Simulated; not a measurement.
# A computed series for LaWN3: response to strain

Start from LaWN3 (space group P4mm, No. 99; a = 3.934 Å, c = 4.136 Å; a cell from a computed database, its experimental status unchecked). Axes: x, y, z lie along a, b, c of the conventional cell.

Strains are applied to the cell and any free atomic positions relax.

All numbers come from Kohn–Sham DFT with the PBEsol functional, run with PAW and 420 eV plane waves, spin-orbit coupling left out.

Notes on the quantities. energy relative to the base: free energy F; pressure: mean of the normal stresses, compression positive.

```json
[
 {"change": "base", "energy relative to the base": "0 meV/atom", "largest internal atomic displacement": "–", "pressure": "0.0 GPa", "volume per atom": "12.80 Å³", "space group": "P4mm (No. 99)"},
 {"change": "uniaxial strain ε_yy = −2.10 %", "energy relative to the base": "+6.9 meV/atom", "largest internal atomic displacement": "0.037 Å", "pressure": "5.0 GPa", "volume per atom": "12.53 Å³", "space group": "Pmm2 (No. 25)"},
 {"change": "uniaxial strain ε_yy = +5.47 %", "energy relative to the base": "[?]", "largest internal atomic displacement": "[?]", "pressure": "[?]", "volume per atom": "13.50 Å³", "space group": "Pmm2 (No. 25)"},
 {"change": "tensor shear ε_yz = −2.26 %", "energy relative to the base": "+3.7 meV/atom", "largest internal atomic displacement": "0.103 Å", "pressure": "0.8 GPa", "volume per atom": "12.80 Å³", "space group": "Pm (No. 6)"}
]
```

### Question
What belongs in the blanks?

### Answer

- uniaxial strain ε_yy = +5.47 %, energy relative to the base: +40 meV/atom
- uniaxial strain ε_yy = +5.47 %, largest internal atomic displacement: 0.062 Å
- uniaxial strain ε_yy = +5.47 %, pressure: -9.6 GPa

Without a gap, meshes like the base's 12×12×11 leave anisotropic stresses uncertain by several tenths of a GPa, and small strain energies with them. No phonon test of stability was made. All final runs are without spin polarisation.
